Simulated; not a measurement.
Al on the 1x1 (100) surface of rock-salt TiC (cut with top plane C + Ti), one in a 2x1 cell, energies for each (18.8 Å²). Energies are against an atom of fcc Al, without zero-point or thermal terms; each row is named by its start.

These are PBE (plane waves to 420 eV, PAW) values and carry that method's errors.

Question: Which site binds most strongly?
(A) top Ti
(B) hollow C-C-Ti-Ti
(C) top C

Answer: C, top C. Adsorption energies: top C 0.20 eV; hollow C-C-Ti-Ti 0.40 eV; top Ti 1.63 eV.
